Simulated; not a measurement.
```xyz
36
Lattice="4.2391 0.0000 0.0000 -2.1195 3.6712 0.0000 0.0000 0.0000 61.9307" Properties=species:S:1:pos:R:3 pbc="T T T"
Mg     0.0000     0.0000    -0.0726
Se     0.0000     0.0000     2.5263
Mg     0.0000     2.4474     3.3931
Se     0.0000     2.4474     5.9910
Mg     2.1195     1.2237     6.8579
Se     2.1195     1.2237     9.4555
Mg     0.0000     0.0000    10.3228
Se     0.0000     0.0000    12.9199
Mg     0.0000     2.4474    13.7868
Se     0.0000     2.4474    16.3832
Mg     2.1195     1.2237    17.2494
Se     2.1195     1.2237    19.8450
Mg     0.0000     0.0000    20.7103
Se     0.0000     0.0000    23.3053
Mg     0.0000     2.4474    24.1696
Se     0.0000     2.4474    26.7640
Mg     2.1195     1.2237    27.6276
Se     2.1195     1.2237    30.2214
Mg     0.0000     0.0000    31.0845
Se     0.0000     0.0000    33.6779
Mg     0.0000     2.4474    34.5408
Se     0.0000     2.4474    37.1340
Mg     2.1195     1.2237    37.9977
Se     2.1195     1.2237    40.5912
Mg     0.0000     0.0000    41.4503
Se     0.0000     0.0000    44.0420
Cd     0.0000     2.4474    45.0459
S      0.0000     2.4474    47.6052
Cd     2.1195     1.2237    48.4259
S      2.1195     1.2237    50.9945
Cd     0.0000     0.0000    51.8166
S      0.0000     0.0000    54.3854
Cd     0.0000     2.4474    55.2062
S      0.0000     2.4474    57.7750
Cd     2.1195     1.2237    58.6072
S      2.1195     1.2237    61.1795
```

Levels used, each named beside its values: PBE (plane waves to 420 eV, PAW); r2SCAN (plane waves to 500 eV, PAW); HSE06 (plane waves to 420 eV, PAW). Geometries and values that name no level are of the first. Spin–orbit coupling is left out; PBE gaps are too small against experiment. Its k-point mesh 9×9×1, Fermi–Dirac width 0.01 eV. HSE06 ran on meshes of its own (6×6×2); its edges and gaps are taken over the mesh and over extra points off it, mostly where PBE has its edges.

Question: This cell holds two materials in layers. Name them, and give its gap and band alignment.

Answer: A (111) superlattice of 13 double layers of MgSe and 5 of CdS (both in the zinc blende type), in-plane lattice that of MgSe; the cell holds Mg13Se13Cd5S5 (MgSe and CdS held in this type, which need not be the stable form). Offsets are the edge of CdS less that of MgSe.
The strain of bulk CdS held on this lattice, in plane and along the normal comes out as +1.15 %, then -0.94 % and the PBE gap of the superlattice over the mesh and listed points off it is 1.07 eV. The r2SCAN gap of the superlattice over the mesh and listed points off it comes out as 1.49 eV and the valence offset, CdS less MgSe (PBE) comes out as +0.27 eV. The valence offset, CdS less MgSe (HSE06 edges on the PBE line-up) is +0.29 eV.
